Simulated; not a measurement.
Start from GeP3 (space group R-3m, No. 166; a = 7.046 Å, c = 9.479 Å (hexagonal axes)).

Structures relaxed with PBEsol (PAW, without spin-orbit coupling).

Base:

Simulated powder pattern, Cu Kα1, λ = 1.54056 Å (kinematic, ideal powder, no thermal factors, no anomalous dispersion; the 14 strongest lines at most, above 2 %, up to 2θ = 90°):

| 2θ (°) | I/Imax (%) | hkl |
|---|---|---|
| 23.75 | 18 | (012) |
| 25.26 | 17 | (110) |
| 28.22 | 8.1 | (003) |
| 34.95 | 100 | (202) |
| 40.81 | 6.3 | (104) |
| 43.61 | 10 | (122) |
| 48.61 | 31 | (024) |
| 51.86 | 32 | (220) |
| 57.16 | 7.4 | (205) |
| 64.07 | 15 | (042) |
| 73.81 | 8.4 | (404) |
| 76.97 | 5.2 | (027) |
| 81.83 | 9.1 | (226) |
| 86.86 | 13 | (422) |

After one change:

Simulated powder pattern, Cu Kα1, λ = 1.54056 Å (kinematic, ideal powder, no thermal factors, no anomalous dispersion; the 14 strongest lines at most, above 2 %, up to 2θ = 90°):

| 2θ (°) | I/Imax (%) |
|---|---|
| 23.93 | 18 |
| 25.30 | 18 |
| 28.53 | 7.6 |
| 35.10 | 100 |
| 41.23 | 6.0 |
| 43.76 | 10 |
| 48.99 | 31 |
| 51.95 | 32 |
| 57.67 | 6.9 |
| 64.25 | 16 |
| 74.19 | 8.5 |
| 77.82 | 5.0 |
| 82.50 | 9.4 |
| 87.09 | 13 |

Problem. Which of these changes matches the shifts?
A. pressure 7.5 GPa
B. pressure 0.7 GPa
C. pressure 1.5 GPa
D. pressure 0.3 GPa

Solution. B, pressure 0.7 GPa. Its volume per atom is 16.75 Å³ against 16.98 Å³, and its space group is R-3m (No. 166).

Load acts through the strain it causes; cell and atoms are relaxed under it. Stability against distortions was not tested. Competing high-pressure phases were not computed. All final runs are without spin polarisation.
